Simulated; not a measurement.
This input is the reference run, a 16-atom supercell of Ti3Al (space group P6_3/mmc, No. 194) at its relaxed geometry, computed with DFT with PBE, PAW potentials and a 420 eV plane-wave cutoff, no spin-orbit coupling:

Input:
```yaml
crystal:
  lattice:
    - [5.7556436657, 0, -4.6549759528]
    - [-2.8778218329, 4.9845336296, 0]
    - [5.7556436657, 0, 4.6549759528]
  atoms:
    - { symbol: Ti, position: [0.2901229754, 0.6604919016, 0.5401229754] }
    - { symbol: Ti, position: [0.7901229754, 0.6604919016, 0.0401229754] }
    - { symbol: Ti, position: [0.7098770246, 0.8302459508, 0.4598770246] }
    - { symbol: Ti, position: [0.2098770246, 0.8302459508, 0.9598770246] }
    - { symbol: Ti, position: [0.0447540492, 0.1697540492, 0.2947540492] }
    - { symbol: Ti, position: [0.5447540492, 0.1697540492, 0.7947540492] }
    - { symbol: Ti, position: [0.7098770246, 0.3395080984, 0.4598770246] }
    - { symbol: Ti, position: [0.2098770246, 0.3395080984, 0.9598770246] }
    - { symbol: Ti, position: [0.2901229754, 0.1697540492, 0.5401229754] }
    - { symbol: Ti, position: [0.7901229754, 0.1697540492, 0.0401229754] }
    - { symbol: Ti, position: [0.9552459508, 0.8302459508, 0.7052459508] }
    - { symbol: Ti, position: [0.4552459508, 0.8302459508, 0.2052459508] }
    - { symbol: Al, position: [0.0416666667, 0.6666666667, 0.2916666667] }
    - { symbol: Al, position: [0.5416666667, 0.6666666667, 0.7916666667] }
    - { symbol: Al, position: [0.9583333333, 0.3333333333, 0.7083333333] }
    - { symbol: Al, position: [0.4583333333, 0.3333333333, 0.2083333333] }
basis: { ecutwfc: 420, ecutrho_ratio: 4, xc_grid: 2, fft_grid_basis: typed }
kpoints: { mp_grid: { grid: [7, 7, 7] } }
hamiltonian:
  xc: pbe
  dispersion: none
  pseudopotentials: { kind: paw }
scf: { occupations: { method: fermi_dirac, width: 0.05 }, convergence: { dr2_threshold: 0.0000000016 } }
output: { forces: true, stress: true }
checkpoint: { write: state.ck, write_every: 1000 }
```

### Question
Write the input for this change: a neutral H interstitial (started 1.74 Å from the nearest host atom), symmetric start, atoms relaxed at fixed cell.

### Answer
Input:
```yaml
crystal:
  lattice:
    - [5.7556436657, 0, -4.6549759528]
    - [-2.8778218329, 4.9845336296, 0]
    - [5.7556436657, 0, 4.6549759528]
  atoms:
    - { symbol: Ti, position: [0.2901229754, 0.6604919016, 0.5401229754] }
    - { symbol: Ti, position: [0.7901229754, 0.6604919016, 0.0401229754] }
    - { symbol: Ti, position: [0.7098770246, 0.8302459508, 0.4598770246] }
    - { symbol: Ti, position: [0.2098770246, 0.8302459508, 0.9598770246] }
    - { symbol: Ti, position: [0.0447540492, 0.1697540492, 0.2947540492] }
    - { symbol: Ti, position: [0.5447540492, 0.1697540492, 0.7947540492] }
    - { symbol: Ti, position: [0.7098770246, 0.3395080984, 0.4598770246] }
    - { symbol: Ti, position: [0.2098770246, 0.3395080984, 0.9598770246] }
    - { symbol: Ti, position: [0.2901229754, 0.1697540492, 0.5401229754] }
    - { symbol: Ti, position: [0.7901229754, 0.1697540492, 0.0401229754] }
    - { symbol: Ti, position: [0.9552459508, 0.8302459508, 0.7052459508] }
    - { symbol: Ti, position: [0.4552459508, 0.8302459508, 0.2052459508] }
    - { symbol: Al, position: [0.0416666667, 0.6666666667, 0.2916666667] }
    - { symbol: Al, position: [0.5416666667, 0.6666666667, 0.7916666667] }
    - { symbol: Al, position: [0.9583333333, 0.3333333333, 0.7083333333] }
    - { symbol: Al, position: [0.4583333333, 0.3333333333, 0.2083333333] }
    - { symbol: H, position: [0, 0.0833333333, 0] }
basis: { ecutwfc: 420, ecutrho_ratio: 4, xc_grid: 2, fft_grid_basis: typed }
kpoints: { mp_grid: { grid: [7, 7, 7] } }
hamiltonian:
  xc: pbe
  dispersion: none
  pseudopotentials: { kind: paw }
scf: { occupations: { method: fermi_dirac, width: 0.05 }, convergence: { dr2_threshold: 0.0000000017 } }
relax: { f_tol: 0.02, max_steps: 45 }
output: { forces: true, stress: true }
checkpoint: { write: state.ck, write_every: 1000 }
```
This is the input that was run; other choices of cell and start would serve too.

In so small a cell the defect repeats every few ångströms: this is an ordered compound, not a dilute defect. The start has only a twofold axis (space group C2); on relaxing, H moved along it to a site of higher symmetry (C2/m). No start off the axis was tried, so it may sit on a saddle. All final runs are without spin polarisation. The defect cell is not spin-polarised.
